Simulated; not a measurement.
Band structure of a (101) slab of Al3Sc (cut from a parent of space group no. 221; 12 atoms in the cell).

```yaml
crystal:
  lattice:
    - [4.10000, 0.00000, 0.00000]
    - [0.00000, 5.79828, 0.00000]
    - [0.00000, 0.00000, 23.24790]
  atoms:
    - { symbol: Sc, position: [0.99607, 0.45407, 0.40606] }
    - { symbol: Sc, position: [0.00440, 0.95765, 0.52960] }
    - { symbol: Sc, position: [0.00457, 0.45504, 0.65606] }
    - { symbol: Al, position: [0.50340, 0.20762, 0.34438] }
    - { symbol: Al, position: [0.00594, 0.96743, 0.40616] }
    - { symbol: Al, position: [0.50196, 0.71011, 0.34482] }
    - { symbol: Al, position: [0.50617, 0.70837, 0.46663] }
    - { symbol: Al, position: [0.99705, 0.46209, 0.53184] }
    - { symbol: Al, position: [0.49163, 0.21713, 0.46925] }
    - { symbol: Al, position: [0.49834, 0.21143, 0.59290] }
    - { symbol: Al, position: [0.98675, 0.95763, 0.65590] }
    - { symbol: Al, position: [0.50372, 0.71522, 0.59638] }
```

Method of the run: PBE, PAW files (plane waves).

Settings: kpoints.mp_grid.grid = 7 5 1; hamiltonian.xc = pbe; hamiltonian.pseudopotentials = {kind: paw} (the program's default PAW files); scf.occupations.method = gaussian; scf.occupations.width = 0.1 eV; kpoints.band_path.npoints = 10.

The starting cell has typed, rounded lattice constants, without a prior relaxation at this level. The slab is cut from that crystal, and its faces are unrelaxed. Its atoms were displaced at random. The two faces of this cut differ, and no dipole correction was used.

Levels in eV from the Fermi level, bands 27 to 34:
```tsv
point	27	28	29	30	31	32	33	34
Γ	-0.61	-0.44	-0.10	0.06	0.29	0.58	0.78	1.11
X	-1.39	-1.35	-1.20	-0.63	-0.34	-0.01	0.84	1.00
S	-1.34	-0.69	-0.32	-0.11	0.26	0.27	0.56	0.63
Y	-0.72	-0.56	0.07	0.40	0.43	1.03	1.08	1.19
```

Bands cross the Fermi level along this path, so the cell is metallic at this level.

Keys are those of the program.
